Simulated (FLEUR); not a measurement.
Input and output of a self-consistent single point for LiBr (Fm-3m, 2 atoms in the cell) (FLEUR).

Method: PBEsol, all-electron FLAPW (FLEUR), scalar-relativistic valence.

```yaml
crystal:
  lattice:
    - [0.00000, 2.72269, 2.72269]
    - [2.72269, 0.00000, 2.72269]
    - [2.72269, 2.72269, 0.00000]
  atoms:
    - { symbol: Li, position: [0.00000, 0.00000, 0.00000] }
    - { symbol: Br, position: [0.50000, 0.50000, 0.50000] }
```

Reference input (self-consistent single point, DFT, LDA (Vosko-Wilk-Nusair), all-electron FLAPW (FLEUR), scalar-relativistic valence): Kmax = 4.6 1/bohr; GmaxXC = 13.8 1/bohr; xcFunctional = vwn; jspins = 1; l_soc = F; mode = hist; fermiSmearingEnergy = 0.00036749 Htr; mesh (inpgen div1-3) = 10 10 10; inpgen gamma flag = true; Gmax = 13.8 1/bohr; numbands = 0; maxIterBroyd = 25. This run's input differs from it in these lines:

```diff
@@ -14,3 +14,3 @@
 &comp jspins=1 /
-&exco xctyp='vwn' /
+&exco xctyp='PBEs' /
 &kpt div1=10 div2=10 div3=10 gamma=t /
@@ -27,3 +27,3 @@
       <coreElectrons ctail="T" frcor="F" kcrel="0" coretail_lmax="0"/>
-      <xcFunctional name="vwn" relativisticCorrections="F"/>
+      <xcFunctional name="PBEs" relativisticCorrections="F"/>
       <magnetism jspins="1"/>
```

Output (repeated stretches shortened):

```
 Iteration:     1   Distance:       2.49149778 me/bohr^3
 Iteration:     2   Distance:       2.31866438 me/bohr^3
 Iteration:     3   Distance:       0.99463656 me/bohr^3
 Iteration:     4   Distance:       0.38780252 me/bohr^3
 Iteration:     5   Distance:       0.34179481 me/bohr^3
   [... 4 lines left out ...]
 Iteration:    10   Distance:       0.00049252 me/bohr^3
 Iteration:    11   Distance:       0.00008035 me/bohr^3
 Iteration:    12   Distance:       0.00008873 me/bohr^3
 Iteration:    13   Distance:       0.00000186 me/bohr^3
 Run finished successfully
 Stop message:
   Structural relaxation: Done

[file out, last iteration]
             iter=     14
[...]
          total density-effective poten   -4.1936119825E+03
          total charge density-energy d   -9.2399238948E+01
 Updated energy parameters for spin:           1
[...]
 fermi energy and band-weighting factors:

[...]
FERMIE:
          first approx. to ef    (T=0)  :   0.083412 htr   (energy of the highest occ. eigenvalue)
          number of occ. states  (T=0)  :        188
          first approx. to seigv (T=0)  :  -0.602392 htr
          sum of weights of occ. states :   4.000000
          sum of semicore charge        :   0.000000 e
FERHIS:  Fermi-Energy by histogram:
          bandgap                     :   0.188649 htr
   [... lines left out ...]
          charge neutrality (T=0)     :   0.000000    (zero if the highest occ. eigenvalue is "entirely" occupied)
 Direct bandgap for spin            1 :   0.18879478629299451       Htr
 ---->    free energy=                     -2612.5077791277 htr
   [... lines left out ...]
      extrapolation for T->0
 ---->    total electron energy=           -2612.5077791277 htr
 ***** TOTAL FORCES ON ATOMS *****
 TOTAL FORCE FOR ATOM TYPE=  1  X=  0.000   Y=  0.000   Z=  0.000
                       FX_TOT= 0.000000 FY_TOT= 0.000000 FZ_TOT= 0.000000
 TOTAL FORCE FOR ATOM TYPE=  2  X=  5.145   Y=  5.145   Z=  5.145
                       FX_TOT= 0.000000 FY_TOT= 0.000000 FZ_TOT= 0.000000
 Structural relaxation: Done
```

The run converged in 13 iterations. FLEUR gives forces in its relaxation mode, with a further iteration, so its stop message speaks of a relaxation. Against the reference run the gap on the mesh goes from 5.014 to 5.133 eV.

The starting cell comes from a database of computed structures (which also holds hypothetical and non-ambient phases and stackings), without a prior relaxation at this level. Values depend on the basis (sphere radii, cutoffs, local orbitals), which need not be converged.

Cost on one core of a shared machine: roughly 70 s.
